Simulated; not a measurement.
This input is the reference run, SrO in the rock salt structure (space group Fm-3m, No. 225), computed with PBE (PAW, spin-orbit coupling left out):

Input:
```yaml
crystal:
  lattice:
    - [0, 2.5974585845, 2.5974585845]
    - [2.5974585845, 0, 2.5974585845]
    - [2.5974585845, 2.5974585845, 0]
  atoms:
    - { symbol: Sr, position: [0, 0, 0] }
    - { symbol: O, position: [0.5, 0.5, 0.5] }
basis: { ecutwfc: 420, ecutrho_ratio: 4, xc_grid: 2, fft_grid_basis: typed }
kpoints: { mp_grid: { grid: [11, 11, 11] } }
hamiltonian:
  xc: pbe
  dispersion: none
  pseudopotentials: { kind: paw }
scf: { occupations: { method: fermi_dirac, width: 0.05 }, convergence: { dr2_threshold: 0.0000000002 } }
output: { forces: true, stress: true }
checkpoint: { write: state.ck, write_every: 1000 }
```

Write the input for this change: tensile biaxial strain of 1.25 % in the plane normal to [111], as in epitaxy on a mismatched substrate; the out-of-plane cell vector and the atoms relax.


Input:
```yaml
crystal:
  lattice:
    - [3.7192781724, 0, 0]
    - [1.8596390862, 3.220989381, 0]
    - [1.8596390862, -1.073663127, 2.9805412833]
  atoms:
    - { symbol: Sr, position: [0, 0, 0] }
    - { symbol: O, position: [0, 0.5, 0.5] }
basis: { ecutwfc: 420, ecutrho_ratio: 4, xc_grid: 2, fft_grid_basis: typed }
kpoints: { mp_grid: { grid: [11, 11, 11] } }
hamiltonian:
  xc: pbe
  dispersion: none
  pseudopotentials: { kind: paw }
scf: { occupations: { method: fermi_dirac, width: 0.05 } }
relax: { f_tol: 0.005, max_steps: 50, cell: { stress_tol: 0.01, fix: [a, b, gamma] } }
output: { forces: true, stress: true }
checkpoint: { write: state.ck, write_every: 1000 }
```
This is the input that was run; other choices of cell and start would serve too.

Whether these cells are dynamically stable was not tested.
